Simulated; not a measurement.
A periodic cell of Ge (diamond structure) whose third vector is tilted, so that it holds one planar fault; atoms relaxed along the normal.

```
CELL_PARAMETERS angstrom
      4.07333     0.00000     0.00000
      0.00000     4.07333     0.00000
      2.94185     2.94185    17.28166
ATOMIC_POSITIONS crystal
  Ge 0.31735 0.31735 0.94521
  Ge 0.96043 0.46043 0.05479
  Ge 0.40133 0.40133 0.13662
  Ge 0.34233 0.84233 0.21831
  Ge 0.78425 0.78425 0.29873
  Ge 0.72601 0.22601 0.37936
  Ge 0.16794 0.16794 0.45978
  Ge 0.10984 0.60984 0.54022
  Ge 0.55176 0.55176 0.62064
  Ge 0.49352 0.99352 0.70127
  Ge 0.93545 0.93545 0.78169
  Ge 0.87645 0.37645 0.86338
```

k-points: Γ-centred 7×7×2 mesh; occupations: Fermi-Dirac, 0.050 eV; spin polarisation not allowed. No spin-orbit coupling.

Question: By how much is the crystal slipped, and what fault energy does PBE give against the unslipped cell?

Answer: On the {100} plane the upper crystal moved by 13/18 of <100>, a shift of (2.94, 2.94) Å; the fault energy is 1730 mJ/m² at the held height of the stack.
